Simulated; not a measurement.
We consider SiSe2 (Ibam, No. 72, 6 atoms in the cell; start mp-1179443), described by dielectric-dependent PBEsol hybrid (PAW).

Run with plane-wave cutoff 460 eV, 6×6×6 k mesh, Fermi–Dirac smearing 0.01 eV, exact-exchange fraction 0.190 as found, scalar-relativistic PAW data made under PBE.

Cell (relaxed with PBEsol):

Se₂Si has the orthorhombic space group Ibam (No. 72), Pearson symbol oI12. Lattice parameters: a = 6.305 Å, b = 9.293 Å, c = 5.856 Å, α = β = γ = 90.00°. Si on 4a is surrounded by 4 Se at 2.289 Å (tetrahedral). Se on 8j sees 2 Si at 2.289 Å (bent). (Neighbours: up to the widest gap in distance over summed covalent radii, below 1.35, at either atom.)
(The calculation used a cell of 6 atoms; values per cell refer to that cell.)

Task: Predict the band gap, smallest direct gap on the k points sampled and direct gap at Γ.

Result: 
- band gap: 2.90 eV (on the SCF k mesh) (indirect)
- smallest direct gap on the k points sampled: 2.96 eV
- direct gap at Γ: 4.46 eV

Note: cell and atoms aren't relaxed at this level (pressure -1.0 GPa).

Spin–orbit coupling is not included.

Computed values are for the static lattice.

A start named mp-… is a Materials Project structure, which need not be a measured phase.

The program is a quantum-chemistry and plane-wave code.
